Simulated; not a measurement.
**Response to strain in Li2S**

Take Li$_{2}$S in the anti-fluorite structure (space group Fm-3m, No. 225; a = 5.706 Å) as the base. Axes: x, y, z lie along the cube axes.

Strains are applied to the cell and any free atomic positions relax; under biaxial strain the out-of-plane vector relaxes too.

Calculations: unnamed code, PBE, PAW, cutoff 420 eV, spin-orbit coupling left out.

| case | smallest direct gap | ratio −ε⊥/ε∥ | band gap |
|---|---|---|---|
| base | 4.25 eV | – | 3.39 eV |
| biaxial strain −2.50 %, plane normal [001], relaxed out of plane | 4.40 eV | 0.47 | 3.27 eV |
| biaxial strain −2.00 %, plane normal [001], relaxed out of plane | 4.37 eV | 0.47 | 3.30 eV |
| biaxial strain −1.50 %, plane normal [001], relaxed out of plane | 4.34 eV | 0.46 | 3.32 eV |
| biaxial strain −1.00 %, plane normal [001], relaxed out of plane | 4.31 eV | 0.47 | 3.35 eV |
| biaxial strain −0.50 %, plane normal [001], relaxed out of plane | 4.28 eV | – | 3.37 eV |
| biaxial strain +1.00 %, plane normal [001], relaxed out of plane | 4.14 eV | 0.44 | 3.33 eV |
| biaxial strain +2.00 %, plane normal [001], relaxed out of plane | 4.03 eV | 0.43 | 3.28 eV |
| biaxial strain +2.50 %, plane normal [001], relaxed out of plane | 3.98 eV | 0.42 | 3.26 eV |
| biaxial strain +3.00 %, plane normal [001], relaxed out of plane | 3.93 eV | 0.42 | 3.23 eV |

No phonon test of stability was made.
